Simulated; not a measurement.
What isotropic strain +2.47 % does to HgSe

The parent structure is HgSe in the zinc blende structure (space group F-43m, No. 216; a = 6.2600 Å).

It is then changed as follows: every lattice vector is stretched by 2.47 %; the atoms relax in the strained cell.

Level of theory: PBE, scalar-relativistic without spin-orbit coupling. Settings: 13×13×13 k-points, 0.05 eV Fermi–Dirac smearing.

The volume per atom increases by 2.33 Å³ to 32.99 Å³ and the shortest interatomic distance grows by 0.067 Å to 2.778 Å. The energy grows by 20 meV/atom and the pressure goes from zero to -2.6 GPa. The band gap is still zero.

Cost of the whole job for the changed cell (relaxation, final SCF and bands): about 16 core-seconds (a rough figure).

With Hg present, leaving out spin-orbit coupling can change the band edges. No phonon test of stability was made. The final runs are not spin-polarised. The gap is zero because the highest filled and lowest empty bands meet at Γ in a level that is degenerate by symmetry, which isotropic strain does not split; HgSe is known as a zero-gap semimetal with inverted bands.
